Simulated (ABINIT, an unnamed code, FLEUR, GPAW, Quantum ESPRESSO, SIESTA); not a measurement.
**MgH2 (P4_2/mnm, 6 atoms in the cell) computed with different codes at matched settings**

Self-consistent single point.

```
CELL_PARAMETERS angstrom
      4.53220     0.00000     0.00000
      0.00000     4.53220     0.00000
      0.00000     0.00000     3.02965
ATOMIC_POSITIONS crystal
  Mg 0.50000 0.50000 0.50000
  Mg 0.00000 0.00000 0.00000
  H  0.69557 0.69557 0.00000
  H  0.30443 0.30443 0.00000
  H  0.80443 0.19557 0.50000
  H  0.19557 0.80443 0.50000
```

Shared settings, as the unnamed code writes them: kpoints.mp_grid.grid = 4 4 6; scf.occupations.method = fixed. Potentials and cutoffs stand in the table.

```
code                                                                                                                                model  pressure (GPa)  largest force (eV/Å)  gap on the mesh (eV)           cutoff
----------------  -----------------------------------------------------------------------------------------------------------------------  --------------  --------------------  --------------------  ---------------
ABINIT                                                                                                        PBE, PAW (JTH v2.0 PBE PAW)           -0.69                 0.004                 3.842            30 Ha
GPAW                                                                                         PBE, GPAW PAW datasets PBE (gpaw-data 1.0.1)           -0.70                 0.005                 3.850           850 eV
FLEUR                                                                        PBE, all-electron FLAPW (FLEUR), scalar-relativistic valence               –                 0.003                 3.843  Kmax 4.4 1/bohr
unnamed                                                                                                                    PBE, PAW files           -0.73                 0.005                 3.846           420 eV
Quantum ESPRESSO                                                                           PBE, GBRV 1.5 ultrasoft (PBE) pseudopotentials           -0.64                 0.003                 3.842            40 Ry
SIESTA            GGA PBE, numerical atomic orbitals DZP, PseudoDojo PBE standard norm-conserving potentials (rewritten from UPF to PSML)            1.08                 0.011                 3.700      grid 400 Ry
```

A dash marks a value that a program does not give, or that is left out as unsure.

Gaps are read on the mesh. A mesh can miss the band edges, so each value is an upper bound to that program's gap over the whole zone, and it can rise or fall from one mesh to another. These values are not converged in the mesh.

The spread over the programs that give each value: pressure within 1.81 GPa; largest force within 0.008 eV/Å; gap on the mesh within 0.150 eV.

SIESTA uses small atom-centred bases, whose incompleteness enters pressures, forces and empty levels differently from a plane-wave cutoff. FLEUR treats all electrons, but the usual bases taken here (sphere radii, linearisation, local orbitals, empty states) were not tested for convergence, so the values are no reference for the others. The unnamed code's pressure is given at a fixed set of plane waves, as the other plane-wave codes print theirs; with its correction for the finite basis it is -0.63 GPa. In the pressure, SIESTA (by 1.78) lies more than 1 GPa from the median of the plane-wave programs. In the gap, SIESTA (by 0.144) lies more than 0.12 eV from the median of the plane-wave programs.

On the base mesh (6 6 9) the same programs gave: the unnamed code pressure -0.74 GPa, gap on the mesh 3.872 eV; Quantum ESPRESSO pressure -0.64 GPa, gap on the mesh 3.868 eV; ABINIT pressure -0.70 GPa, gap on the mesh 3.869 eV; GPAW pressure -0.70 GPa, gap on the mesh 3.875 eV; FLEUR gap on the mesh 3.870 eV; SIESTA pressure 1.08 GPa, gap on the mesh 3.812 eV.

The starting cell comes from a database of computed structures (which also holds hypothetical and non-ambient phases and stackings), without a prior relaxation at this level. Its lattice was rescaled by a random factor within 2.5 % of one.

Left out of this page: CP2K (on another mesh).

Keys are those of the unnamed code.
